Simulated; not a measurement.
Consider ZnSe in the zinc blende structure (space group F-43m, No. 216; a = 5.634 Å).

All numbers come from PBEsol/PAW, scalar-relativistic without spin-orbit coupling, earlier PAW set.

Base values:

```
Quantity                        Result
---------  ---------------------------
Band gap                       1.23 eV
Hole mass  0.096, 0.58, 0.58 mₑ (at Γ)
```

Now apply this change: full substitution Zn → Mg; the structure is relaxed again.

Tabulated Pauling electronegativity and covalent radius: Zn 1.65, 1.22 Å; Mg 1.31, 1.41 Å.

How does this affect the band gap?

The band gap grows by 1.29 eV to 2.52 eV.

How does this affect the hole mass?

The hole mass (degenerate bands, along [100]) goes from 0.096, 0.58, 0.58 mₑ (at Γ) to 0.22, 1.2, 1.2 mₑ (at Γ).

Masses are band curvatures over ±0.01 Å⁻¹ around the edge. No phonon test of stability was made. For MgSe in this form, whether it has been made was not checked. This is not the structure that MgSe has at room temperature and ambient pressure.
